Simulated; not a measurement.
Starting geometry of a relaxation of a model of amorphous Hf20O30, as a machine-learned potential (CHGNet) left it. It is a model cell: composition and starting density were chosen by hand, and all elements were melted together. Formal charges leave 20 electrons over.

```yaml
crystal:
  lattice:
    - [8.55430, 0.00000, 0.00000]
    - [0.00000, 8.55430, 0.00000]
    - [0.00000, 0.00000, 8.55430]
  atoms:
    - { symbol: Hf, position: [0.53889, 0.00309, 0.33115] }
    - { symbol: Hf, position: [0.33720, 0.53996, 0.01929] }
    - { symbol: Hf, position: [0.76521, 0.05486, 0.73675] }
    - { symbol: Hf, position: [0.94041, 0.06881, 0.09081] }
    - { symbol: Hf, position: [0.65094, 0.76929, 0.02121] }
    - { symbol: Hf, position: [0.46787, 0.32396, 0.66556] }
    - { symbol: Hf, position: [0.02720, 0.48094, 0.08521] }
    - { symbol: Hf, position: [0.23865, 0.81913, 0.17590] }
    - { symbol: Hf, position: [0.08347, 0.39644, 0.71610] }
    - { symbol: Hf, position: [0.04964, 0.76568, 0.81369] }
    - { symbol: Hf, position: [0.47769, 0.60043, 0.32549] }
    - { symbol: Hf, position: [0.14400, 0.57397, 0.38292] }
    - { symbol: Hf, position: [0.83223, 0.31332, 0.44593] }
    - { symbol: Hf, position: [0.32282, 0.32438, 0.28298] }
    - { symbol: Hf, position: [0.67072, 0.36468, 0.08433] }
    - { symbol: Hf, position: [0.17221, 0.08719, 0.51824] }
    - { symbol: Hf, position: [0.72571, 0.62856, 0.63694] }
    - { symbol: Hf, position: [0.36795, 0.76948, 0.65240] }
    - { symbol: Hf, position: [0.36974, 0.12635, 0.96529] }
    - { symbol: Hf, position: [0.87149, 0.82298, 0.38195] }
    - { symbol: O, position: [0.70499, 0.37848, 0.64212] }
    - { symbol: O, position: [0.71806, 0.09534, 0.47019] }
    - { symbol: O, position: [0.88341, 0.58054, 0.45067] }
    - { symbol: O, position: [0.53222, 0.09847, 0.77317] }
    - { symbol: O, position: [0.63389, 0.78155, 0.43976] }
    - { symbol: O, position: [0.75577, 0.93027, 0.19253] }
    - { symbol: O, position: [0.79001, 0.18749, 0.94298] }
    - { symbol: O, position: [0.48409, 0.56308, 0.60321] }
    - { symbol: O, position: [0.50059, 0.36707, 0.90384] }
    - { symbol: O, position: [0.46230, 0.91960, 0.08540] }
    - { symbol: O, position: [0.04845, 0.72099, 0.05213] }
    - { symbol: O, position: [0.15753, 0.01156, 0.01286] }
    - { symbol: O, position: [0.16875, 0.92448, 0.67915] }
    - { symbol: O, position: [0.59684, 0.78056, 0.78243] }
    - { symbol: O, position: [0.02560, 0.00830, 0.33731] }
    - { symbol: O, position: [0.85904, 0.90517, 0.90987] }
    - { symbol: O, position: [0.51486, 0.18445, 0.16248] }
    - { symbol: O, position: [0.86870, 0.84407, 0.62670] }
    - { symbol: O, position: [0.22533, 0.30601, 0.05755] }
    - { symbol: O, position: [0.33389, 0.89779, 0.42495] }
    - { symbol: O, position: [0.91016, 0.56617, 0.78036] }
    - { symbol: O, position: [0.64764, 0.41113, 0.32679] }
    - { symbol: O, position: [0.89110, 0.27943, 0.20631] }
    - { symbol: O, position: [0.77994, 0.57830, 0.07070] }
    - { symbol: O, position: [0.16393, 0.61527, 0.63128] }
    - { symbol: O, position: [0.24912, 0.22354, 0.74349] }
    - { symbol: O, position: [0.40516, 0.17810, 0.47512] }
    - { symbol: O, position: [0.95028, 0.18194, 0.65328] }
    - { symbol: O, position: [0.09123, 0.32987, 0.46610] }
    - { symbol: O, position: [0.29358, 0.73754, 0.87441] }
```

These are PBE, scalar-relativistic without spin-orbit coupling (plane waves to 420 eV, PAW) values and carry that method's errors. Sampling: one k-point at (1/4, 1/4, 1/4); Fermi-Dirac width 0.1 eV; no spin polarisation. The cell may change its volume and shape.

Cut-offs for bonds: Hf-Hf 3.34 Å, Hf-O 2.62 Å, O-O 1.58 Å. Two cations that share two anions don't count as bonded, nor two that share one unless they lie closer than Hf-Hf 3.25 Å.

Q: What does the relaxation do?

A: The energy falls by 94 meV/atom in 36 steps, and the largest force component goes from 3.38 to 0.026 eV/Å. Self-consistency was reached. The volume changes by -0.8 %, to 620.7 Å³ (the energy change holds a step of up to some meV/atom where a fresh plane-wave basis is taken at the new cell). Stress components of up to 0.0 GPa stay. Mean coordination at one set of cut-offs (metal atoms count anions alone where O, N, F or Cl are present): Hf 5.40 to 5.60, O 3.60 to 3.73. A later run seeded with moments lost them.

Q: Which 12 atoms move most, and how (Å, apart from the cell's own change and a common shift)?

A: 
```json
[
 {"atom": "Hf9", "dx": "-0.66", "dy": "-0.23", "dz": "0.62"},
 {"atom": "Hf12", "dx": "-0.03", "dy": "-0.40", "dz": "0.76"},
 {"atom": "O49", "dx": "0.14", "dy": "-0.29", "dz": "-0.72"},
 {"atom": "Hf20", "dx": "0.11", "dy": "-0.50", "dz": "-0.53"},
 {"atom": "O44", "dx": "0.08", "dy": "0.29", "dz": "0.62"},
 {"atom": "O27", "dx": "0.48", "dy": "0.11", "dz": "-0.46"},
 {"atom": "O46", "dx": "-0.03", "dy": "0.54", "dz": "0.16"},
 {"atom": "O35", "dx": "0.10", "dy": "-0.37", "dz": "-0.25"},
 {"atom": "O41", "dx": "-0.29", "dy": "0.14", "dz": "0.31"},
 {"atom": "O48", "dx": "0.10", "dy": "-0.23", "dz": "-0.37"},
 {"atom": "O31", "dx": "-0.10", "dy": "0.27", "dz": "0.33"},
 {"atom": "O45", "dx": "0.09", "dy": "-0.01", "dz": "0.42"}
]
```
